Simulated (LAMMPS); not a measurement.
MD of HfO2 (fluorite) with 30 % of Hf sites Gd at zero pressure over temperature, 730 atoms (Gd76Hf180O474, with O vacancies that balance the charge of Gd); each row names its start.

Model: classical MD, Buckingham potential of Lewis and Catlow, J. Phys. C 18, 1149 (1985), first set, used with rigid ions (no shells), PPPM sums, short-range terms cut at 10 Å, modified for these runs by an r^-4 repulsive force inside the short-range force's maximum; code LAMMPS.

```csv
"T (K), start",state,volume,enthalpy,"first peak of g(r), Hf-O",coordination number of Gd by O
"1200, crystal","slow or partial motion within 100 ps",12.582 ± 0.002 Å³/atom,-33.886 ± 0.001 eV/atom,"2.12 Å, height 6.5",7.59 (counted to 3.34 Å)
"1500, crystal","crystal in place, with slow hops of O within 100 ps",12.663 ± 0.001 Å³/atom,-33.8060 ± 0.0003 eV/atom,"2.12 Å, height 6.0",7.57 (counted to 3.34 Å)
"2000, crystal","crystal in place, with slow hops of O within 100 ps",12.790 ± 0.002 Å³/atom,-33.674 ± 0.001 eV/atom,"2.10 Å, height 5.7",7.59 (counted to 3.34 Å)
"2500, crystal",superionic: O diffuses in a host lattice that stays in place,12.935 ± 0.002 Å³/atom,-33.534 ± 0.001 eV/atom,"2.08 Å, height 5.2",7.58 (counted to 3.38 Å)
```

Caution: the potential ionic pair potential lewis1985a is fitted to static crystal properties with a polarisable anion, which is rigid here.

Caution: the random arrangement on this lattice is imposed, and need not be a phase that exists in equilibrium.

Caution (row 2500, crystal): a run this short can hold a crystal over, or a liquid under, the potential's own melting point, which these runs don't give.

States go by the mean squared displacement: a species diffuses where it passes 1.5 Å², still rises and gives D over 1e-6 cm²/s; a crystal has left its structure where atoms lie 0.35 Å off their sites on average or a cubic box changes its shape by 3 %, or the axial ratios of another lie 8 % off the starting cell's, which the potential's own relaxation can also do.

Errors shown are sampling errors alone. Each row has its own random arrangement of Gd and vacancies, which can shift its enthalpy and volume by more than these errors.
